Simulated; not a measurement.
A run: ZnGeP2 with a change (tensor shear ε_xz = +0.80 %); PBEsol (PAW, without spin-orbit coupling).

Input:

Input:
```yaml
crystal:
  lattice:
    - [-2.6692952377, 2.7121340608, 5.3331558139]
    - [2.7549728839, -2.7121340608, 5.3765499589]
    - [2.6692952377, 2.7121340608, -5.3331558139]
  atoms:
    - { symbol: Zn, position: [0, 0, 0] }
    - { symbol: Zn, position: [0.75, 0.25, 0.5] }
    - { symbol: Ge, position: [0.5, 0.5, 0] }
    - { symbol: Ge, position: [0.25, 0.75, 0.5] }
    - { symbol: P, position: [0.875, 0.8733400501, 0.4983400501] }
    - { symbol: P, position: [0.1266599499, 0.625, 0.0016599499] }
    - { symbol: P, position: [0.375, 0.3766599499, 0.5016599499] }
    - { symbol: P, position: [0.6233400501, 0.125, 0.9983400501] }
basis: { ecutwfc: 420, ecutrho_ratio: 4, xc_grid: 2, fft_grid_basis: typed }
kpoints: { mp_grid: { grid: [9, 9, 9] } }
hamiltonian:
  xc: pbesol
  dispersion: none
  pseudopotentials: { kind: paw }
scf: { occupations: { method: fermi_dirac, width: 0.05 }, convergence: { dr2_threshold: 0.0000000008 } }
relax: { f_tol: 0.005, max_steps: 50 }
output: { forces: true, stress: true }
checkpoint: { write: state.ck, write_every: 1000 }
```

Output (explanatory and most iteration lines left out):

```
Relaxation: its limit of steps is 50 (relax.max_steps)
Pseudopotential: Zn, paw, valence charge 12
Pseudopotential: Ge, paw, valence charge 14
Pseudopotential: P, paw, valence charge 5
Crystal: 8 atoms, lattice volume = 157.544 Å³
Basis set: ecut = 420 eV, 3037 PW (Γ), exchange–correlation on 90×90×90 points (8 copies of the dense FFT grid, shifted against one another)
Bands: 44, of which v1, the nominal top of the filled ones, is band 36 counted from 1 (35 counted from 0)
Symmetry: 2 space group operations
Space group: C2 (ITA 5), of the structure as read, at distance tolerance 5.4e-5 Å
k-points: 205 of 729 (time reversal used)
Functional: x = pbesol(κ = 0.804, μ = 0.12345679012345678), c = pbesol(β = 0.046)
SCF iter   1: F=—  HF=-18030.664622 eV  |F-HF|=—  |Δ(HF+E_count)|=         —  Δρ=4.06e-3  dr2=2.98e-2  ethr=1.77e-3  ⟨swp⟩=8.8  Hψ=43026  notcnv=0  defer=13
SCF iter   2: F=—  HF=-18030.653401 eV  |F-HF|=—  |Δ(HF+E_count)|=   1.12e-2  Δρ=1.61e-3  dr2=5.69e-3  ethr=4.14e-5  ⟨swp⟩=2.0  Hψ=16073  notcnv=0  defer=332
SCF 1 converged in 10 iterations: F = -18030.651582 eV  dr2 = 7.48e-11
relax step   1: F+E_penalty+E_count = -18030.65158195 eV  Δ(F+E_penalty+E_count) = +0.000e0 eV  max|allowed force component| = 1.466e-1 eV/Å  Δτ_max = 0.0000 Å  (10 SCF iters, accepted)
Crystal: 8 atoms, lattice volume = 157.544 Å³
SCF iter   1: F=—  HF=-18030.654046 eV  |F-HF|=—  |Δ(HF+E_count)|=         —  Δρ=3.01e-4  dr2=7.98e-5  ethr=1.00e-7  ⟨swp⟩=3.0  Hψ=31398  notcnv=0  defer=364
SCF iter   2: F=—  HF=-18030.654035 eV  |F-HF|=—  |Δ(HF+E_count)|=   1.06e-5  Δρ=1.63e-4  dr2=2.44e-5  ethr=1.00e-7  ⟨swp⟩=1.1  Hψ=8690  notcnv=0  defer=364
SCF 2 converged in 7 iterations: F = -18030.654081 eV  dr2 = 1.98e-10
relax step   2: F+E_penalty+E_count = -18030.65408144 eV  Δ(F+E_penalty+E_count) = -2.499e-3 eV  max|allowed force component| = 6.328e-2 eV/Å  Δτ_max = 0.0041 Å  (7 SCF iters, accepted)
Crystal: 8 atoms, lattice volume = 157.544 Å³
SCF iter   1: F=—  HF=-18030.654799 eV  |F-HF|=—  |Δ(HF+E_count)|=         —  Δρ=2.81e-4  dr2=7.08e-5  ethr=1.41e-6  ⟨swp⟩=3.1  Hψ=20945  notcnv=0  defer=363
SCF iter   2: F=—  HF=-18030.654790 eV  |F-HF|=—  |Δ(HF+E_count)|=   9.09e-6  Δρ=1.53e-4  dr2=2.03e-5  ethr=9.83e-8  ⟨swp⟩=1.9  Hψ=11598  notcnv=0  defer=363
SCF 3 converged in 7 iterations: F = -18030.654836 eV  dr2 = 2.49e-10
relax step   3: F+E_penalty+E_count = -18030.65483559 eV  Δ(F+E_penalty+E_count) = -7.542e-4 eV  max|allowed force component| = 3.788e-3 eV/Å  Δτ_max = 0.0061 Å  (7 SCF iters, accepted)
SCF converged after 7 iterations
Free energy (F): -18030.654836 eV
Internal energy: -18030.654835 eV  (E = F + TS)
E sigma→0 (E₀):  -18030.654835 eV
Entropy (-TS):   -0.000001 eV (-0.000 meV/atom)
Fermi energy:    7.991021 eV
--- Forces (eV/Å), atoms counted from 1 ---
  atom   1  Zn     0.00056481     0.00118868     0.00042223
  atom   2  Zn    -0.00056481     0.00118868    -0.00042223
  atom   3  Ge    -0.00371811    -0.00113396     0.00004164
  atom   4  Ge     0.00371811    -0.00113396    -0.00004164
  atom   5  P      0.00076305     0.00307950     0.00052395
  atom   6  P      0.00000000    -0.00248518     0.00000000
  atom   7  P     -0.00076305     0.00307950    -0.00052395
  atom   8  P     -0.00000000    -0.00378900    -0.00000000
--- Stress (GPa, compression-positive) ---
        0.011529       0.000000      -1.058836
        0.000000      -0.003483       0.000000
       -1.058836       0.000000       0.008393
  P = ⅓ Tr σ = 0.0055 GPa (0.055 kbar)
--- Relaxed structure (3 steps of the walk, 3 accepted, 0 SCFs on fresh bases) ---
  atoms:
    - { symbol: Zn, position: [0.0016081305989187607, 4.668294324878529e-5, 0.001675137354745935] }
    - { symbol: Zn, position: [0.7516284544114973, 0.24995331705675128, 0.50156144765567] }
    - { symbol: Ge, position: [0.5007887793364729, 0.49972180789110937, 0.0005026692902635101] }
    - { symbol: Ge, position: [0.2507808613991542, 0.7502781921088907, 0.5010669714453637] }
    - { symbol: P, position: [0.8734180276669546, 0.8730529042230929, 0.49704521412392216] }
    - { symbol: P, position: [0.12555639206571895, 0.625, 0.0005563920657189313] }
    - { symbol: P, position: [0.3739923099008293, 0.3769470957769071, 0.5003651234438617] }
    - { symbol: P, position: [0.6222270446204539, 0.12499999999999997, 0.9972270446204539] }
```

The cells carry an imposed strain or load. Whether these cells are dynamically stable was not tested. The cell was made from ZnGeP₂ in the chalcopyrite structure (space group I-42d, No. 122) by this change: tensor shear ε_xz = +0.80 %.
